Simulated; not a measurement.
## A constructed model of the (111) surface of diamond, (√3x√3)R30° Si adatom at T4 (bottom of the slab: 3 H on 3 bottom sites)

Level of theory: PBE (plane waves to 420 eV, PAW).

Set-up: 28 atoms, 9.3 Å thick at the start with caps and adatoms (thin: gaps and levels are the slab's own); mesh 7x7x1; 0.025 eV smearing; dipole correction on; 6 atoms held, the rest relaxed; start symmetry kept, larger cells not searched; spin-polarised; orders that need a larger cell were not tried, no spin-orbit, no U. In PBE it is, or lies within 0.01 eV a 1x1 cell of, the lowest of the 2 structures of its composition computed so far; subsurface sites and larger cells were not tried.

```json
{
 "magnetic_moment_of_the_cell": "1.00 μB",
 "cost": "very roughly 11 core-minutes"
}
```
